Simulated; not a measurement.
We look at the energy of one form of B2CO over another. The value is E(A) − E(B), in meV per atom.

A: B2CO (chalcopyrite, I-42d), 8 atoms in the cell; this is a structure built by hand that this text hasn't matched to a measured one, k-point mesh 10×10×10 on the run's own vectors.
```
B2CO
1.0
    3.72477     0.00000     0.00000
    0.00000     3.72477     0.00000
   -1.86238    -1.86238     3.75109
C O B
2 2 4
Direct
  0.00000   0.00000   0.00000
  0.25000   0.75000   0.50000
  0.50000   0.50000   0.00000
  0.75000   0.25000   0.50000
  0.35371   0.37500   0.25000
  0.89629   0.87500   0.25000
  0.12500   0.64629   0.75000
  0.62500   0.10371   0.75000
```

B: B2CO (P-4m2), 4 atoms in the cell; this is a structure built by hand that this text hasn't matched to a measured one, k-point mesh 12×12×10 on the run's own vectors.
```
CELL_PARAMETERS angstrom
      2.66012     0.00000     0.00000
      0.00000     2.66012     0.00000
      0.00000     0.00000     3.68064
ATOMIC_POSITIONS crystal
  B  0.00000 0.50000 0.22763
  B  0.50000 0.00000 0.77237
  C  0.00000 0.00000 0.00000
  O  0.50000 0.50000 0.50000
```

Computed with an electronic-structure code (plane waves, PAW), the program's default PAW set, cutoff 420 eV. The structures are at rest with PBE; other levels are single points on them. HSE06 runs on coarser k-point meshes, mended by the PBE difference between the two meshes. Neutral cells; Fermi-Dirac smearing of at most 0.05 eV in the solids, energies taken to zero width. The lattices are those relaxed with PBE, so at other levels the solids can be strained, which adds to the spread. A dispersion term (D3(BJ), or D4 for r2SCAN) was computed beside these levels and is taken off wherever the name lacks it. Nuclei at rest; no vibrational terms. Cells are local rest points, mostly with their start's symmetry.

Q: Estimate the value that PBE returns for this input.

A: -10 meV/atom for A less B, so B2CO (chalcopyrite, I-42d) (A) lies lower.

Q: List the value at the remaining levels and say how far they part.

A: 
| Method | value (meV/atom) | less PBE |
|---|---|---|
| HSE06 | -10 | 0 |

The levels shown span only 0 meV/atom, too little to tell them apart.

The program is a quantum-chemistry and plane-wave code.
